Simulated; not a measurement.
Crystal: MoSe$_{2}$ (P6_3/mmc, 6 atoms a cell, 19.7 Å³ an atom, 3 GPa at this level); both levels run on this one cell.

Complex bands along the normal of (001) by the program (plane waves, PAW, no spin-orbit coupling). r2SCAN gives a gap of 0.89 eV and a slowest mid-gap decay of 0.200 1/Å.

Problem. What does PBE give on the same cell, and what does that do to the current through 2 nm?

Solution. Gap 0.77 eV, κ = 0.188 1/Å. The mid-gap transmission through 2 nm changes by exp(2 × 20 × (0.200 − 0.188)) = a factor of 1.6 against r2SCAN.

The program is an electronic-structure code.
